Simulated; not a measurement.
Consider the following.

```
CELL_PARAMETERS angstrom
      0.00000     1.98594     1.98594
      1.96151     0.00000     1.98594
      1.96151     1.98594     0.00000
ATOMIC_POSITIONS crystal
  Pt 0.00000 0.00000 0.00000
```

No spin polarisation.

Method: PBE (plane waves to 420 eV, PAW, spin-orbit coupling left out), earlier PAW set. k-mesh 28×28×28 (Γ-centred); smearing 0.1 eV (Fermi–Dirac).

Estimate the stress (xx, yy, zz, yz, xz, xy; compression positive).

(3.9, 2.8, 2.8, 0.0, 0.0, 0.0) GPa.

Predict the space group.

I4/mmm (No. 139).

What is the computed band gap?

Zero.

The cells carry an imposed strain or load. Stability against distortions was not tested. All final runs are without spin polarisation. The cell was made from Pt in the fcc (Cu type) structure (space group Fm-3m, No. 225) by this change: uniaxial strain ε_xx = −1.23 %.

The program is a quantum-chemistry and plane-wave code.
